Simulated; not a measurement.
# A computed series for PbTe: response to strain

Start from PbTe in the rock salt structure (space group Fm-3m, No. 225).

```
CELL_PARAMETERS angstrom
      0.00000     3.26715     3.26715
      3.26715     0.00000     3.26715
      3.26715     3.26715     0.00000
ATOMIC_POSITIONS crystal
  Te 0.50000 0.50000 0.50000
  Pb 0.00000 0.00000 0.00000
```

Cartesian axes are those of the cell as printed.

Strains are applied to the cell and any free atomic positions relax.

Level of theory: r2SCAN (PAW, without spin-orbit coupling).

Notes on the quantities. energy relative to the base: free energy F; pressure: mean of the normal stresses, compression positive.

```json
[
 {"variant": "base", "band gap": "1.09 eV", "smallest direct gap": "1.09 eV", "energy relative to the base": "0 meV/atom", "pressure": "0.00 GPa", "volume per atom": "34.87 Å³"},
 {"variant": "tensor shear ε_xy = +1.14 %", "band gap": "0.97 eV", "smallest direct gap": "___", "energy relative to the base": "+0.9 meV/atom", "pressure": "0.01 GPa", "volume per atom": "34.87 Å³"},
 {"variant": "tensor shear ε_xy = +1.71 %", "band gap": "___", "smallest direct gap": "1.05 eV", "energy relative to the base": "+2.0 meV/atom", "pressure": "0.01 GPa", "volume per atom": "34.86 Å³"},
 {"variant": "tensor shear ε_xy = +0.86 %", "band gap": "1.00 eV", "smallest direct gap": "1.08 eV", "energy relative to the base": "+0.5 meV/atom", "pressure": "0.00 GPa", "volume per atom": "34.87 Å³"},
 {"variant": "tensor shear ε_xy = +0.57 %", "band gap": "1.03 eV", "smallest direct gap": "1.08 eV", "energy relative to the base": "+0.2 meV/atom", "pressure": "0.00 GPa", "volume per atom": "34.87 Å³"},
 {"variant": "tensor shear ε_xy = +2.00 %", "band gap": "0.87 eV", "smallest direct gap": "1.04 eV", "energy relative to the base": "___", "pressure": "0.01 GPa", "volume per atom": "34.86 Å³"},
 {"variant": "tensor shear ε_xy = +1.43 %", "band gap": "0.93 eV", "smallest direct gap": "1.06 eV", "energy relative to the base": "___", "pressure": "0.01 GPa", "volume per atom": "34.87 Å³"},
 {"variant": "tensor shear ε_xy = +0.29 %", "band gap": "1.06 eV", "smallest direct gap": "1.09 eV", "energy relative to the base": "+0.1 meV/atom", "pressure": "0.00 GPa", "volume per atom": "34.87 Å³"}
]
```

**Question.** Some entries are withheld; estimate them.

**Answer.** 
- tensor shear ε_xy = +1.14 %, smallest direct gap: 1.07 eV
- tensor shear ε_xy = +1.71 %, band gap: 0.90 eV
- tensor shear ε_xy = +2.00 %, energy relative to the base: +2.7 meV/atom
- tensor shear ε_xy = +1.43 %, energy relative to the base: +1.4 meV/atom

Spin-orbit coupling, missing from these runs, strongly narrows the gap of PbTe, so the gaps here lie well above the measured one. Gaps are Kohn–Sham eigenvalue differences. Stability against distortions was not tested.
